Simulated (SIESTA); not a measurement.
A self-consistent single point of a (100) slab of Li3Bi (cut from a parent of space group no. 225; 8 atoms in the cell) with SIESTA.

Computed with LDA PW92, numerical atomic orbitals DZP, PseudoDojo LDA standard norm-conserving potentials (rewritten from UPF to PSML) in SIESTA.

```
BiLi3
1.0
    4.73124     0.00000     0.00000
   -4.73124     4.73124     0.00000
    0.00000     0.00000    15.01830
Bi Li
2 6
Direct
  0.00000   0.00000   0.66707
  0.00000   0.50000   0.44431
  0.50000   0.00000   0.33293
  0.50000   0.50000   0.33293
  0.00000   0.00000   0.44431
  0.50000   0.50000   0.55569
  0.50000   0.00000   0.55569
  0.00000   0.50000   0.66707
```

Reference input (self-consistent single point, DFT, GGA PBE, numerical atomic orbitals DZP, PseudoDojo PBE standard norm-conserving potentials (rewritten from UPF to PSML)): XC.functional = GGA; XC.authors = PBE; potentials = PseudoDojo PBE standard; PAO.BasisSize = DZP; PAO.EnergyShift = 0.01 Ry; MeshCutoff = 400 Ry; kgrid.MonkhorstPack = 8 8 1; OccupationFunction = MP; OccupationMPOrder = 0; ElectronicTemperature = 0.272 eV; PAO.Polarization.NonPerturbative = true; MaxSCFIterations = 150. This run's input differs from it in these lines:

```diff
@@ -1,2 +1,2 @@
-# files in the folder: Bi.psml Li.psml (PseudoDojo PBE standard)
+# files in the folder: Bi.psml Li.psml (PseudoDojo LDA standard)
 SystemName  BiLi3
@@ -28,4 +28,4 @@
 
-XC.functional                GGA
-XC.authors                   PBE
+XC.functional                LDA
+XC.authors                   PW92
 PAO.BasisSize                DZP
```

The program printed (abridged):

```
        iscf     Eharris(eV)        E_KS(eV)     FreeEng(eV)     dDmax    Ef(eV) dHmax(eV)
   scf:    1    -5586.205993    -5602.618905    -5602.697428  0.897939 -5.342306  7.429529
   scf:    2    -5597.554405    -5603.280104    -5603.384701  0.137125 -4.887606  7.534551
   scf:    3    -5601.587693    -5604.921573    -5604.995764  0.186889 -4.896692  3.273137
   scf:    4    -5605.915018    -5605.720388    -5605.810129  0.064371 -4.795666  1.330384
   scf:    5    -5605.755614    -5605.766209    -5605.867120  0.028429 -4.678135  0.722274
   [... 3 lines left out ...]
   scf:    9    -5605.787926    -5605.788910    -5605.888764  0.001996 -4.639242  0.055413
   scf:   10    -5605.789771    -5605.789420    -5605.888943  0.000827 -4.640233  0.004396
   scf:   11    -5605.789401    -5605.789411    -5605.888943  0.000084 -4.640606  0.001273
   scf:   12    -5605.789406    -5605.789408    -5605.888943  0.000013 -4.640649  0.000814
SCF Convergence by DM+H criterion
max |DM_out - DM_in|         :     0.0000127477
max |H_out - H_in|      (eV) :     0.0008138406
SCF cycle converged after 12 iterations

Using DM_out to compute the final energy and forces

siesta: E_KS(eV) =            -5605.7894

siesta: E_KS - E_eggbox =     -5605.7894

siesta: Atomic forces (eV/Ang):
     1    0.000000   -0.000000   -0.423407
     2   -0.000000    0.000000   -0.728914
     3   -0.000000    0.000000    0.103301
     4   -0.000000    0.000000    0.103274
     5    0.000000   -0.000000    0.547195
     6   -0.000000    0.000000    0.049336
     7   -0.000000    0.000000    0.049294
     8   -0.000000    0.000000    0.297851
   Tot   -0.000000   -0.000000   -0.002069
   Max    0.728914
   Res    0.216499    sqrt( Sum f_i^2 / 3N )
   Max    0.728914    constrained

   [... lines left out ...]
siesta: FreeEng =     -5605.888943
   [... lines left out ...]

siesta: Cell volume =        336.179686 Ang**3

siesta: Pressure (static):
siesta:                Solid            Molecule  Units
siesta:          -0.00007877         -0.00007230  Ry/Bohr**3
siesta:          -0.00723213         -0.00663830  eV/Ang**3
siesta:         -11.58714535        -10.63573478  kBar

siesta: Electric dipole (a.u.)  =   -0.000000   -0.000000   -0.867460
siesta: Electric dipole (Debye) =   -0.000000   -0.000000   -2.204862
```

The run converged in 12 iterations. Against the reference run the largest force goes from 0.761 to 0.729 eV/Å.

The starting cell comes from a database of computed structures (which also holds hypothetical and non-ambient phases and stackings), without a prior relaxation at this level. The slab is cut from that crystal, and its faces are unrelaxed. One face holds only Li, the other Bi and Li, so the slab carries a dipole along its normal. No dipole correction was set, so the periodic images put a spurious field across the vacuum, which also acts on the forces at the surfaces. Values carry the incompleteness of an atom-centred basis.

Cost on one core of a shared machine: roughly 60 s.
